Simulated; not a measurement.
# Defect calculation: F in place of O (O vacancy + F interstitial) in alpha quartz

Computed with PBE, PAW (plane waves to 420 eV). The supercell holds 72 host sites (2×2×2 repeats of the unit cell), with a 2×2×2 Γ-centred k-point sampling for the final energies. Sites at the start: the O site; off centre in the vacancy. Energies of charged states are corrected for periodic images (point charge plus alignment at distant sites). Dielectric constants: PBE linear response of the host. Host gap at this level: 5.68 eV. These values are not converged in cell size to better than tenths of an eV. Levels are measured in PBE's own, too narrow, gap. Spin–orbit coupling is left out. Each state is the lowest found from its start.

Formation energies E_f are given with the Fermi level at the valence-band maximum. Chemical conditions: O-rich (Δμ(O) = 0.00 eV, Δμ(F) = -1.83 eV, bounded by SiF4 molecule; only phases computed here count, gases as isolated molecules at 0 K); Si-rich (Δμ(O) = -4.16 eV, Δμ(F) = -3.91 eV, bounded by SiF4 molecule; only phases computed here count, gases as isolated molecules at 0 K). Reference phases: F: F2 molecule in a box, O: O2 molecule in a box.

```
charge         moment (μB)  point group  largest move off a lattice site (Å)  image correction with alignment (eV)  E_f, O-rich (eV)  E_f, Si-rich (eV)
------  ------------------  -----------  -----------------------------------  ------------------------------------  ----------------  -----------------
+1      not spin-polarised           C1                                 0.17                                  0.40              0.48              -1.60
0                      1.0           C1                                 0.61                                  0.00              4.68               2.60
−1      not spin-polarised           C1                                 0.58                                  0.36              8.19               6.11
```

Point groups are those of the whole cell at tolerances of 0.03 and 0.1 Å ("near" where only the looser one holds); none is given for unsettled states. The largest moves are those of host atoms. The F atom itself lies about 0.1 Å from the emptied O site at charge +1, bridging both Si neighbours, and 0.8 Å (neutral) and 1.6 Å (−1) from it once it is bonded to only one of them.

Transition levels above the valence-band maximum: ε(+1/0) = 4.20 eV; ε(0/−1) = 3.52 eV. On the lower envelope of the bound states, inside the gap: (+1/−1) at 3.86 eV; the others aren't thermodynamic.

Flagged in the runs: a host whose relaxation on this sampling wasn't shown to rest, a strain field that reaches the edge of the cell.
